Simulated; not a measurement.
A structure of GaN 2H with hex-E stacking, 11 layers off equilibrium:

```yaml
crystal:
  lattice:
    - [3.21840, 0.00000, 0.00000]
    - [-1.60920, 2.78721, 0.00000]
    - [0.00000, 0.00000, 28.83787]
  atoms:
    - { symbol: Ga, position: [0.00000, 0.00000, 0.00000] }
    - { symbol: N, position: [0.00000, 0.00000, 0.06818] }
    - { symbol: Ga, position: [0.33333, 0.66667, 0.09091] }
    - { symbol: N, position: [0.33333, 0.66667, 0.15909] }
    - { symbol: Ga, position: [0.00000, 0.00000, 0.18182] }
    - { symbol: N, position: [0.00000, 0.00000, 0.25000] }
    - { symbol: Ga, position: [0.33333, 0.66667, 0.27273] }
    - { symbol: N, position: [0.33333, 0.66667, 0.34091] }
    - { symbol: Ga, position: [0.00000, 0.00000, 0.36364] }
    - { symbol: N, position: [0.00000, 0.00000, 0.43182] }
    - { symbol: Ga, position: [0.33333, 0.66667, 0.45455] }
    - { symbol: N, position: [0.33333, 0.66667, 0.52273] }
    - { symbol: Ga, position: [0.00000, 0.00000, 0.54545] }
    - { symbol: N, position: [0.00000, 0.00000, 0.61364] }
    - { symbol: Ga, position: [0.33333, 0.66667, 0.63636] }
    - { symbol: N, position: [0.33333, 0.66667, 0.70455] }
    - { symbol: Ga, position: [0.00000, 0.00000, 0.72727] }
    - { symbol: N, position: [0.00000, 0.00000, 0.79545] }
    - { symbol: Ga, position: [0.33333, 0.66667, 0.81818] }
    - { symbol: N, position: [0.33333, 0.66667, 0.88636] }
    - { symbol: Ga, position: [0.66667, 0.33333, 0.90909] }
    - { symbol: N, position: [0.66667, 0.33333, 0.97727] }
```

All values below come from PBE (plane waves to 420 eV, PAW). No spin–orbit coupling. Its k-point mesh 9×9×2, Fermi–Dirac width 0.01 eV.

What forces act on the atoms (eV/Å, in the order given), and what is the pressure?


```
atom     Fx     Fy      Fz
----  -----  -----  ------
Ga1   0.000  0.000  -0.087
N2    0.000  0.000   0.068
Ga3   0.000  0.000  -0.042
N4    0.000  0.000   0.076
Ga5   0.000  0.000  -0.075
N6    0.000  0.000   0.074
Ga7   0.000  0.000  -0.075
N8    0.000  0.000   0.074
Ga9   0.000  0.000  -0.074
N10   0.000  0.000   0.074
Ga11  0.000  0.000  -0.074
N12   0.000  0.000   0.074
Ga13  0.000  0.000  -0.074
N14   0.000  0.000   0.074
Ga15  0.000  0.000  -0.074
N16   0.000  0.000   0.073
Ga17  0.000  0.000  -0.073
N18   0.000  0.000   0.093
Ga19  0.000  0.000  -0.119
N20   0.000  0.000   0.085
Ga21  0.000  0.000  -0.086
N22   0.000  0.000   0.087
```

Pressure: 0.01 GPa.
